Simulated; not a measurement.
Band offsets of BaTiO3 less SrTiO3 at a (001) junction, both in the cubic perovskite type (BaTiO3 held in this type, which need not be the stable form; untilted and non-polar, as the cell's symmetry holds it, where a distortion can lie lower) on the lattice of BaTiO3, plain interfaces, from a 4/4 superlattice relaxed at PBE. Every level ran on that geometry; hybrids on coarser meshes.

Levels used, each named beside its values: PBE (plane waves to 420 eV, PAW); r2SCAN (plane waves to 500 eV, PAW); HSE06 (plane waves to 420 eV, PAW); HSE06 with spin-orbit coupling (plane waves to 420 eV, PAW). Geometries and values that name no level are of the first. Values not marked SOC have no spin–orbit coupling; the runs are not spin-polarised; PBE gaps are too small against experiment. Its k-point mesh 6×6×1, Fermi–Dirac width 0.01 eV. HSE06 ran on meshes of its own (5×5×5, 4×4×1, 4×4×4); its edges and gaps are taken over the mesh and over extra points off it, mostly where PBE has its edges.

```csv
level,valence offset (eV),conduction offset (eV),alignment
PBE,-0.11,-0.06,–
r2SCAN,-0.11,-0.08,type II
"HSE06 edges, PBE line-up",[?],[?],[?]
HSE06,[?],[?],–
HSE06+SOC,[?],[?],[?]
```

**Question.** Fill in the missing entries.

**Answer.** 
- HSE06 edges, PBE line-up, valence offset (eV): -0.11
- HSE06 edges, PBE line-up, conduction offset (eV): -0.11
- HSE06 edges, PBE line-up, alignment: type II
- HSE06, valence offset (eV): -0.12
- HSE06, conduction offset (eV): -0.12
- HSE06+SOC, valence offset (eV): -0.12
- HSE06+SOC, conduction offset (eV): -0.13
- HSE06+SOC, alignment: type II

Against the last row, PBE's valence offset differs by +0.01 eV and its conduction offset by +0.07 eV (PBE less that row).
